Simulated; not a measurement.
Start of a relaxation of a one-dimensional LiF body, 2 atoms a period:

```xyz
2
Lattice="11.0000 0.0000 0.0000 0.0000 11.0000 0.0000 0.0000 0.0000 3.7620" Properties=species:S:1:pos:R:3 pbc="T T T"
Li     5.5000     5.5000     0.0000
F      5.5000     5.5000     1.8810
```

Method: PBE (plane waves to 420 eV, PAW). Mesh 1×1×80. No spin polarisation. One-dimensional cell, images about 11 Å apart. A hypothetical model. Fermi–Dirac width 0.02 eV. The period is free; symmetry keeps the chain straight and evenly spaced, so buckling or pairing of the atoms isn't tested.

### Question
What does it relax into, and how much energy is released?

### Answer
The free energy falls by 0.207 eV a period.

```xyz
2
Lattice="11.0000 0.0000 0.0000 0.0000 11.0000 0.0000 0.0000 0.0000 3.4079" Properties=species:S:1:pos:R:3 pbc="T T T"
Li     5.5000     5.5000     0.0000
F      5.5000     5.5000     1.7040
```
